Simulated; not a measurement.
Starting structure for a constructed model of the (110) surface of bcc V, a pseudomorphic layer of Os in the host's stacking (bottom of the slab: a bare face, its two planes held).

```yaml
crystal:
  lattice:
    - [2.59563, 0.00000, 0.00000]
    - [-0.86521, 2.44719, 0.00000]
    - [0.00000, 0.00000, 29.50000]
  atoms:
    - { symbol: V, position: [0.50000, 0.50000, 0.27459] }
    - { symbol: V, position: [0.00000, 0.00000, 0.34644] }
    - { symbol: V, position: [0.50000, 0.50000, 0.41828] }
    - { symbol: V, position: [0.00000, 0.00000, 0.49012] }
    - { symbol: V, position: [0.50000, 0.50000, 0.56196] }
    - { symbol: V, position: [0.00000, 0.00000, 0.63380] }
    - { symbol: Os, position: [0.50000, 0.50000, 0.72541] }
```

Method: PBE (plane waves to 420 eV, PAW).

Set-up: 7 atoms, 13.3 Å thick at the start; mesh 15x15x1; 0.1 eV smearing; dipole correction on; 2 atoms held, the rest relaxed; symmetry of the start imposed; no spin, no spin-orbit, no U. Held atoms (counted from 1): 1, 2.

Problem. Which atoms move most when this structure relaxes, how far, and what energy is gained?

Solution. the energy falls by 0.97 eV. It is one candidate, not shown to be the stable structure of the face. Moves over a fifth of the largest (Å, atoms counted from 1):

| atom | Δx | Δy | Δz |
|---|---|---|---|
| Os7 | 0.00 | 0.00 | -0.70 |

Path of the relaxation:

```tsv
step	E − E_final (eV)	largest force component (eV/Å)
1	0.975	1.965
2	0.385	1.669
3	0.070	0.389
4	0.013	0.266
5	0.001	0.028
6	0.000	0.003
```
